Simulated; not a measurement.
An input for (Si)2/(Ge)1 zinc blende (111) superlattice on Si:

Input:
```yaml
crystal:
  lattice:
    - [3.867874085, -0.000000027, 0.0]
    - [-1.933937016, 3.349677227, 0.0]
    - [0.0, 0.0, 9.7589516]
  atoms:
    - { symbol: Si, position: [0.0, 0.0, 0.0] }
    - { symbol: Si, position: [0.0, 0.0, 0.2427084] }
    - { symbol: Si, position: [0.3333333, 0.6666667, 0.3236112] }
    - { symbol: Si, position: [0.3333333, 0.6666667, 0.5663196] }
    - { symbol: Ge, position: [0.6666667, 0.3333333, 0.6508682] }
    - { symbol: Ge, position: [0.6666667, 0.3333333, 0.9154514] }
basis:
  ecutwfc: 420
  ecutrho_ratio: 4
  xc_grid: 2
kpoints:
  mp_grid: { grid: [9, 9, 3] }
hamiltonian:
  xc: pbe
  dispersion: none
  pseudopotentials: { kind: paw }
scf:
  n_extra_bands: 9
  occupations: { method: fermi_dirac, width: 0.01 }
output:
  forces: true
  stress: true
  eigenstates:
    kpoints:
      - [0, 0, 0]
      - [0, 0, 0.5]
      - [0.333333333333, 0.333333333333, 0]
      - [0.5, 0, 0]
    e_range: [-4.0, 6.0]
    localisation: true
relax:
  f_tol: 0.02
  max_steps: 60
  cell: { fix: [a, b, angles], stress_tol: 0.08 }
```

Calculation: PBE (plane waves to 420 eV, PAW). Scalar-relativistic, without spin–orbit coupling. Its k-point mesh 9×9×3, Fermi–Dirac width 0.01 eV.

**Question.** What does the end of the output print (band table and long remarks left out, numbers rounded to eight decimals)?

**Answer.** 
```
SCF converged after 5 iterations
Free energy (F): -11133.069638 eV
Harris-Foulkes:  -11133.069638 eV  (|F-HF|=4.37e-11)
Internal energy: -11133.069638 eV  (E = F + TS)
E sigma→0 (E₀):  -11133.069638 eV
Fermi energy:    7.423050 eV
--- Per-component energies (eV) ---
  E_band       = -300.268207
  E_kinetic    = 384.532906
  E_local      = -6478.259582  (includes V_loc(G=0)·N_el)
  E_nonlocal   = 941.839565
  E_hartree    = 2902.766945
  E_xc         = -372.003940
  E_vxc        = -316.387661  (∫ρ·V_xc dr)
  E_paw        = -6091.731323  (= ΣΔE_a)
  E_vpaw       = -637.528079  (= ΣTr[D̂ρ^β])
  E_aug_tail   = 0.000605  (compensation charges beyond the density's cutoff)
  E_ewald      = -2420.214814
  E_smearing   = 0.000000  (= −TS)
  E_closure    = 0.000000  (closes the sum)
  Σ components = -11133.069638   (vs F -11133.069638, Δ=0.00e0)
--- Forces (eV/Å), atoms counted from 1 ---
  atom   1  Si    0.00000000     0.00000000     0.00444461
  atom   2  Si     0.00000000    0.00000000    -0.00513983
  atom   3  Si    0.00000000     0.00000000     0.00513983
  atom   4  Si     0.00000000    0.00000000    -0.00444461
  atom   5  Ge    0.00000000     0.00000000     0.00254642
  atom   6  Ge     0.00000000    0.00000000    -0.00254642
  max |Σ_I F_I| component: 1.85e-17 eV/Å
--- Stress (GPa, compression-positive) ---
        3.251947       0.000000      0.000000
        0.000000       3.251947       0.000000
       0.000000       0.000000      -0.035767
  P = ⅓ Tr σ = 2.1560 GPa (21.560 kbar)
--- Relaxed structure (4 steps of the walk, 4 accepted, 1 SCFs on fresh bases) ---
  F+E_penalty+E_count = -11133.06963802 eV   max|allowed force component| = 5.140e-3 eV/Å   (the final SCF, on the basis selected at the relaxed cell)
  cell:  # Å, volume = 125.3928 Å³
    - [3.86787408, -2.87997821e-8, 0.0]
    - [-1.93393702, 3.34967723, 0.0]
    - [0.0, 0.0, 9.67825965]
  atoms:
    - { symbol: Si, position: [0.0, 0.0, -0.00187276] }
    - { symbol: Si, position: [0.0, 0.0, 0.24242568] }
    - { symbol: Si, position: [0.33333333, 0.66666667, 0.32389392] }
    - { symbol: Si, position: [0.33333333, 0.66666667, 0.56819236] }
    - { symbol: Ge, position: [0.66666667, 0.33333333, 0.65496296] }
    - { symbol: Ge, position: [0.66666667, 0.33333333, 0.91135664] }
```

Cost: around 27 core-seconds (rough).
